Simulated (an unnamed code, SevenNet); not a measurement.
For LiNbO3 (R-3c, No. 167, 10 atoms in the cell; start mp-552588; high-temperature phase), the machine-learned potential SevenNet-0 (trained on PBE and PBE+U data) gives:

equilibrium lattice constant a: 5.273 Å
lattice parameter c: 13.900 Å

**Question.** What does r²SCAN-D4 (plane waves, PAW; the unnamed code) give for the same quantities?

**Answer.** 
- lattice constant a: 5.172 Å (drops by 1.9 %)
- lattice parameter c: 13.666 Å (drops by 1.7 %)

Changes are worked out from the printed values.

Unless a cell is named, each level is at its own relaxed cell (SevenNet-0 11.15, r²SCAN-D4 10.55 Å³/atom).

Caveats: the relaxation could not lower the start's symmetry, so the cell can be a saddle point above a distorted one (SevenNet-0, r²SCAN-D4). The unnamed code's density-functional and Hartree–Fock values are scalar-relativistic unless marked +SOC, with PAW data made under PBE.

A start named mp-… is a Materials Project structure, which need not be a measured phase.
